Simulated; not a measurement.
Consider a 20-atom cell of (Ga,Sc)2O3 started in the beta-gallia structure, site fractions Ga 0.500, Sc 0.500, short-range order -0.12 in the first shell of the mixed sites (0 is random, a negative value favours unlike neighbours), space group P-1 at the end. Its start:

```yaml
crystal:
  lattice:
    - [-0.00747, -6.37312, -0.01358]
    - [6.38844, -1.58576, -0.00418]
    - [-1.43749, 3.19745, 5.93047]
  atoms:
    - { symbol: Sc, position: [0.16822, 0.68283, 0.68403] }
    - { symbol: Ga, position: [0.67507, 0.67841, 0.69120] }
    - { symbol: Ga, position: [0.82493, 0.32158, 0.30880] }
    - { symbol: Sc, position: [0.33178, 0.31717, 0.31597] }
    - { symbol: Ga, position: [0.65377, 0.81770, 0.20780] }
    - { symbol: Sc, position: [0.14448, 0.82112, 0.20454] }
    - { symbol: Sc, position: [0.35552, 0.17888, 0.79546] }
    - { symbol: Ga, position: [0.84623, 0.18230, 0.79220] }
    - { symbol: O, position: [0.11068, 0.01455, 0.75429] }
    - { symbol: O, position: [0.62996, 0.99763, 0.73548] }
    - { symbol: O, position: [0.87004, 0.00237, 0.26452] }
    - { symbol: O, position: [0.38932, 0.98545, 0.24571] }
    - { symbol: O, position: [0.80164, 0.64781, 0.42397] }
    - { symbol: O, position: [0.31828, 0.65889, 0.45062] }
    - { symbol: O, position: [0.18172, 0.34111, 0.54938] }
    - { symbol: O, position: [0.69836, 0.35219, 0.57603] }
    - { symbol: O, position: [0.96328, 0.31375, 0.10059] }
    - { symbol: O, position: [0.48383, 0.33620, 0.11555] }
    - { symbol: O, position: [0.01617, 0.66380, 0.88445] }
    - { symbol: O, position: [0.53672, 0.68625, 0.89941] }
```

Values marked by level come from PBE (plane waves to 420 eV, PAW); HSE06 (plane waves to 420 eV, PAW). Geometries and values that name no level are of the first. Spin–orbit coupling is left out; PBE gaps are too small against experiment. Its k-point mesh 4×4×4, Fermi–Dirac width 0.01 eV. HSE06 ran on meshes of its own (3×3×3); its edges and gaps are taken over the mesh and over extra points off it, mostly where PBE has its edges.

### Question
Predict the alloy's volume, bond lengths and gap.

### Answer
| Item | Value |
|---|---|
| volume per atom | 12.14 Å³ |
| O–Sc bonds | 2.073 Å on average, from 1.963 to 2.212 (20) |
| Ga–O bonds | 1.946 Å on average, from 1.855 to 2.091 (18) |
| PBE gap over the mesh and listed points off it | 3.13 eV |
| HSE06 gap (3×3×3 mesh) | 4.78 eV |
